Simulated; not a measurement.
The complex Mo vacancy + Ti on the Mo site in bcc Mo (the Mo site; Mo 2.74 Å away) and its isolated parts, neutral cells.

Method: PBE, PAW (plane waves to 420 eV). Set-up: 54-site cell; 4×4×4 shifted k-points; no Hubbard U; not converged in cell size; the relaxation kept the symmetry of the starting site.

```
defect                          charge  E_f, elements as references (eV)
------------------------------  ------  --------------------------------
Mo vacancy                           0                              2.96
Ti on the Mo site                    0                             -0.72
Mo vacancy + Ti on the Mo site       0                              2.21
```

Binding energy, the parts less the complex: 2.96 + -0.72 − (2.21) = 0.03 eV, within the error of this cell, so no clear binding.
